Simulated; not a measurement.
A computed series for ZnO: carrier doping

The parent structure is ZnO in the wurtzite structure (space group P6_3mc, No. 186).

```cif
data_O2Zn2
_chemical_formula_sum 'Zn2 O2'
_space_group_name_H-M_alt 'P 1'
_space_group_IT_number 1
_cell_length_a 3.23524
_cell_length_b 3.23524
_cell_length_c 5.21128
_cell_angle_alpha 90.000
_cell_angle_beta 90.000
_cell_angle_gamma 120.000
loop_
_space_group_symop_operation_xyz
  'x, y, z'
loop_
_atom_site_label
_atom_site_type_symbol
_atom_site_fract_x
_atom_site_fract_y
_atom_site_fract_z
_atom_site_occupancy
Zn1 Zn 0.66667 0.33333 0.00243 1
Zn2 Zn 0.33333 0.66667 0.50243 1
O1 O 0.66667 0.33333 0.62277 1
O2 O 0.33333 0.66667 0.12277 1
```

Carriers are added at fixed cell with a uniform background; the Fermi–Dirac width is that of 300 K.

All numbers come from r2SCAN (plane waves to 500 eV, PAW, no spin-orbit coupling), earlier PAW set.

Candidates:
(a) holes 7.0×10^21 cm⁻³
(b) electrons 1.0×10^22 cm⁻³
(c) electrons 1.0×10^21 cm⁻³

Notes on the quantities. Fermi level from band edge: Fermi level relative to the doped band's edge (positive inside the band; to 0.05 eV).

Order them by Fermi level from band edge, lowest first.

(a) holes 7.0×10^21 cm⁻³ (+0.35 eV), (c) electrons 1.0×10^21 cm⁻³ (+1.10 eV), (b) electrons 1.0×10^22 cm⁻³ (+3.20 eV)

Charged cell with a jellium background: band edges are those of the host's band count, energies are not comparable with the neutral cell, and many-body gap narrowing is missing. No phonon test of stability was made.

The program is a first-principles code.
